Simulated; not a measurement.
# Y, response to strain

Consider Y in the hcp (Mg type) structure (space group P6_3/mmc, No. 194; a = 3.652 Å, c = 5.703 Å; relaxed with 0.1 eV smearing). Axes: x lies along a and z along c of the hexagonal cell.

Strains are applied to the cell and any free atomic positions relax.

Level of theory: PBE (PAW; 420 eV plane waves; no SOC).

Notes on the quantities. pressure: mean of the normal stresses, compression positive; energy relative to the base: free energy F.

```tsv
change	largest internal atomic displacement	volume per atom	pressure	energy relative to the base
base	–	32.94 Å³	0.0 GPa	0 meV/atom
uniaxial strain ε_xx = −3.00 %	0.019 Å	31.95 Å³	1.3 GPa	+7.2 meV/atom
uniaxial strain ε_xx = −2.50 %	0.016 Å	32.12 Å³	1.1 GPa	+5.0 meV/atom
uniaxial strain ε_xx = −2.00 %	0.014 Å	32.28 Å³	0.8 GPa	+3.2 meV/atom
uniaxial strain ε_xx = −1.50 %	0.011 Å	32.45 Å³	0.6 GPa	+1.8 meV/atom
uniaxial strain ε_xx = +0.50 %	–	33.11 Å³	-0.2 GPa	+0.2 meV/atom
uniaxial strain ε_xx = +1.00 %	–	33.27 Å³	-0.4 GPa	+0.7 meV/atom
uniaxial strain ε_xx = +1.50 %	0.011 Å	33.44 Å³	-0.6 GPa	+1.7 meV/atom
uniaxial strain ε_xx = +2.50 %	0.015 Å	33.77 Å³	-1.0 GPa	+4.6 meV/atom
uniaxial strain ε_xx = +3.00 %	0.019 Å	33.93 Å³	-1.1 GPa	+6.5 meV/atom
```

Whether these cells are dynamically stable was not tested. The final runs are not spin-polarised.
